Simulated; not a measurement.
A set of cells, compared by their band gap.

Cell A: MnS (wurtzite, P6₃mc), 4 atoms in the cell; spin state with r2SCAN: moments up on 1 and down on 1 atoms, net moment 0.0 μB a cell, k-point mesh 12×12×6 on the run's own vectors.
```yaml
crystal:
  lattice:
    - [3.97210, 0.00000, 0.00000]
    - [-1.98605, 3.43994, 0.00000]
    - [0.00000, 0.00000, 6.36901]
  atoms:
    - { symbol: Mn, position: [0.00000, 0.00000, 0.99794] }
    - { symbol: S, position: [0.33333, 0.66667, 0.12514] }
    - { symbol: Mn, position: [0.33333, 0.66667, 0.49794] }
    - { symbol: S, position: [0.00000, 0.00000, 0.62514] }
```
Directions of the spins with r2SCAN, in the order of the atoms (0 for none): + 0 - 0.

Cell B: MnS (zinc blende, slightly shortened along c when relaxed in this antiferromagnetic order, which makes it I-4m2), 4 atoms in the cell; spin state with r2SCAN: moments up on 1 and down on 1 atoms, net moment 0.0 μB a cell, k-point mesh 8×8×6 on the run's own vectors.
```yaml
crystal:
  lattice:
    - [3.94708, 0.00000, 0.00000]
    - [0.00000, 3.94708, 0.00000]
    - [0.00000, 0.00000, 5.46856]
  atoms:
    - { symbol: Mn, position: [0.00000, 0.00000, 0.00000] }
    - { symbol: S, position: [0.50000, 0.00000, 0.25000] }
    - { symbol: Mn, position: [0.50000, 0.50000, 0.50000] }
    - { symbol: S, position: [0.00000, 0.50000, 0.75000] }
```
Directions of the spins with r2SCAN, in the order of the atoms (0 for none): + 0 - 0.

All numbers come from an electronic-structure code, plane waves with PAW, the program's default PAW set, cutoff 500 eV. The structures are at rest with r2SCAN. Neutral cells; Fermi-Dirac smearing of at most 0.05 eV in the solids, energies taken to zero width. No Hubbard U is applied. Spin states are those reached from the starting moments, not proven ground states. A dispersion term ran beside these levels; it doesn't touch the electrons. Gaps are highest filled to lowest empty Kohn-Sham level on the run's k-point mesh, states of defects and surfaces included; edges off the mesh make the true gap smaller, and under 0.08 eV counts as none.

Question: Predict the band gap (eV) of each cell with r2SCAN.

Answer: 
```tsv
system	r2SCAN
A	1.75
B	2.15
```

With r2SCAN the value of B exceeds that of A by 0.4 eV.
